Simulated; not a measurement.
Seebeck coefficient (μV/K, mean over directions) of n-type SrGaGeH (P3m1) against carrier density, PBEsol, rigid bands. Computed gap 0.40 eV; densities at which minority carriers matter at this gap, or further valleys turn the trend, are left out. Conductivity mass 0.25 mₑ (harmonic mean over directions), N_c = 5.1e19 cm⁻³ at 300 K.

```
electron density  300 K
----------------  -----
1e17 cm⁻³             ?
1e18 cm⁻³          -534
3e18 cm⁻³          -439
1e19 cm⁻³             ?
3e19 cm⁻³          -243
1e20 cm⁻³          -146
3e20 cm⁻³           -74
1e21 cm⁻³           -35
```

Task: What belongs in the gaps?

Result: 
- 1e17 cm⁻³, 300 K: -732
- 1e19 cm⁻³, 300 K: -336

Rigid bands with a gap fixed in temperature, one relaxation time for all states, no polarons or phonon drag, and whether or not such doping can be reached. Spin-orbit coupling is left out.

Formula and space group known from diffraction (Crystallography Open Database), not checked to be the room-temperature form: SrGaGeH (P3m1).
